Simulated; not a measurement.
We look at the energy of one form of C over another. The value is E(A) − E(B), in meV per atom.

A: C (P4₂/ncm), 12 atoms in the cell; this is a structure built by hand that this text hasn't matched to a measured one, k-point mesh 10×10×8 on the run's own vectors.
```
C
1.0
    3.41335     0.00000     0.00000
    0.00000     3.41335     0.00000
    0.00000     0.00000     6.06147
C
12
Cartesian
  2.83983   1.13316   2.17968
  0.57352   2.28020   2.17968
  0.57352   1.13316   5.21041
  2.83983   2.28020   5.21041
  2.28020   2.83983   3.88180
  1.13316   0.57352   3.88180
  1.13316   2.83983   0.85106
  2.28020   0.57352   0.85106
  0.00000   0.00000   3.03074
  1.70668   1.70668   0.00000
  1.70668   1.70668   3.03074
  0.00000   0.00000   0.00000
```

B: C (graphite, P6₃/mmc), 4 atoms in the cell, k-point mesh 18×18×6 on the run's own vectors.
```yaml
crystal:
  lattice:
    - [2.46499, 0.00000, 0.00000]
    - [-1.23250, 2.13474, 0.00000]
    - [0.00000, 0.00000, 6.74191]
  atoms:
    - { symbol: C, position: [0.00000, 0.00000, 0.25000] }
    - { symbol: C, position: [0.00000, 0.00000, 0.75000] }
    - { symbol: C, position: [0.33333, 0.66667, 0.25000] }
    - { symbol: C, position: [0.66667, 0.33333, 0.75000] }
```

All numbers come from an electronic-structure code, plane waves with PAW, the program's default PAW set, cutoff 420 eV, 500 eV for r2SCAN. The structures are at rest with PBE+D3(BJ); other levels are single points on them. Neutral cells; Fermi-Dirac smearing of at most 0.05 eV in the solids, energies taken to zero width. The lattices are those relaxed with PBE+D3(BJ), so at other levels the solids can be strained, which adds to the spread. A dispersion term (D3(BJ), or D4 for r2SCAN) was computed beside these levels and is taken off wherever the name lacks it. Static lattices, no vibrational contributions. Cells are local rest points, mostly with their start's symmetry. No phonons were computed, so the higher form may be unstable once its symmetry is let go.

Task: What is the computed value (PBE)?

Result: 230 meV/atom for A less B, so C (graphite, P6₃/mmc) (B) lies lower.

Task: How does the value move with the functional?

Result: 
| Level | value (meV/atom) | less PBE |
|---|---|---|
| PBE+D3(BJ) | 201 | -29 |
| r2SCAN+D4 | 220 | -10 |

The levels span 29 meV/atom, from PBE+D3(BJ) (201) to PBE (230).
